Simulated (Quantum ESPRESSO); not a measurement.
A working Quantum ESPRESSO input for Hg (I4/mmm, 1 atom in the cell) (DFT, PBE, plane waves, PSlibrary PAW (PBE) pseudopotentials):

```fortran
&control
  calculation = 'scf'
  prefix = 'run'
  outdir = './out'
  pseudo_dir = './'
  tprnfor = .true.
  tstress = .true.
/
&system
  ibrav = 7
  celldm(1) = 7.8223134230
  celldm(3) = 0.870785308946
  nat = 1
  ntyp = 1
  ecutwfc = 50
  ecutrho = 450
  occupations = 'smearing'
  smearing = 'marzari-vanderbilt'
  degauss = 0.0099958
/
&electrons
  conv_thr = 1.0e-11
/
ATOMIC_SPECIES
Hg   200.5920  Hg.pbe-n-kjpaw_psl.1.0.0.UPF
ATOMIC_POSITIONS alat
Hg    0.0000000000    0.0000000000    0.0000000000
K_POINTS automatic
12 12 12  1 1 1
```

The run converged in 11 iterations: free energy E − TS -10952.2275 eV; Fermi level (on the code's own zero) 7.64 eV; pressure -0.27 GPa. Each of these slips is then made, one at a time:

(1)
```diff
-  celldm(1) = 7.8223134230
-  celldm(3) = 0.870785308946
+  celldm(1) = 4.1393883842
+  celldm(3) = 0.870785721786
```

(2)
```diff
-ATOMIC_POSITIONS alat
+ATOMIC_POSITIONS fractional
```

**Question.** Predict the outcome of each change.

**Answer.** 
(1) Cell lengths in the wrong unit (bohr against Å). The run converged in 9 iterations without an error; against the sound input the free energy rises by 95.0 eV/atom and the pressure goes from -0.27 to 7730 GPa.

(2) A value that the program does not know. The program stopped before any SCF iteration.
```
Error in routine read_cards (1):
unknown option for ATOMIC_POSITION: ATOMIC_POSITIONS FRACTIONAL
```

The starting cell comes from a database of computed structures (which also holds hypothetical and non-ambient phases and stackings), without a prior relaxation at this level.

Left out of this page: 4 runs of the series outside the window shown, repeating another row's setting, or not comparable.
